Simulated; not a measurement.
La: point defects

Take a 16-atom supercell of La (space group P6_3/mmc, No. 194; a = 3.661 Å, c = 11.718 Å) at its relaxed geometry as the base.

One neutral defect a cell, atoms relaxed at fixed cell.

All numbers come from PBEsol (PAW; 420 eV plane waves; no spin-orbit coupling).

| change | largest displacement of a host atom from its site in the perfect cell | pressure |
|---|---|---|
| perfect supercell | – | 0.0 GPa |
| Ba on a La site | (withheld) | (withheld) |
| Y on a La site | 0.01 Å | -0.1 GPa |
| Li on a La site, symmetric start | 0.04 Å | -0.6 GPa |

What belongs in the blanks?


- Ba on a La site, largest displacement of a host atom from its site in the perfect cell: 0.06 Å
- Ba on a La site, pressure: 0.5 GPa

In so small a cell the defect repeats every few ångströms: this is an ordered compound, not a dilute defect. Defects with a symmetric start kept the site's symmetry and may sit on a saddle; the others started slightly shaken. All final runs are without spin polarisation.
